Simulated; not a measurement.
```yaml
crystal:
  lattice:
    - [16.00000, 0.00000, 0.00000]
    - [0.00000, 14.50000, 0.00000]
    - [0.00000, 0.00000, 3.27940]
  atoms:
    - { symbol: Li, position: [0.34612, 0.32897, 0.00000] }
    - { symbol: Li, position: [0.35309, 0.50000, 0.50000] }
    - { symbol: Li, position: [0.34612, 0.67103, 0.00000] }
    - { symbol: Li, position: [0.50000, 0.33636, 0.50000] }
    - { symbol: Li, position: [0.50000, 0.50000, 0.00000] }
    - { symbol: Li, position: [0.50000, 0.66364, 0.50000] }
    - { symbol: Li, position: [0.65388, 0.32897, 0.00000] }
    - { symbol: Li, position: [0.64691, 0.50000, 0.50000] }
    - { symbol: Li, position: [0.65388, 0.67103, 0.00000] }
```

Method: PBE (plane waves to 420 eV, PAW). Mesh 1×1×14. No spin polarisation. Periodic along z alone, with about 11 Å of vacuum beside it. A model structure. It keeps the symmetry and period of its start, so it need not be a minimum against all distortions.

Task: Say what this body is, and give its properties.

Result: Bare Li wire along [110], 9 atoms a period. An idealised model, cut from the bulk lattice.
largest distance between nuclei across the axis: 6.99 Å
energy over the bulk Li: +325 meV/atom
PBE gap: none (under 0.01 eV)
crossings of the Fermi level between Γ and the zone edge (49 points): 6, each for both spins (ideal conductance 6 × 2e²/h)
work function (PBE): 2.99 eV
